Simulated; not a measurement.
Rock-salt ZnO (high-pressure phase), treated with r²SCANh (plane waves, PAW).

Run with plane-wave cutoff 520 eV, 10×10×10 k mesh, Fermi–Dirac smearing 0.01 eV, scalar-relativistic PAW data made under PBE.

The cell is scaled about its equilibrium volume:

| V (Å³/atom) | P (GPa) | direct gap at Γ (eV) | smallest gap on the k mesh (eV) |
|---|---|---|---|
| 9.146 | 11.56 | 4.428 | 2.834 |
| 9.386 | 5.46 | 4.166 | 2.683 |
| 9.627 | 0.13 | 3.919 | 2.541 |
| 9.741 | -2.15 | 3.807 | 2.476 |
| 9.868 | -4.52 | 3.686 | 2.405 |
| 10.108 | -8.59 | 3.467 | 2.276 |

The fundamental gap (2.54 eV at the equilibrium volume, on the SCF mesh) lies elsewhere than Γ–Γ.

Note: the relaxation could not lower the start's symmetry, so the cell can be a saddle point above a distorted one.
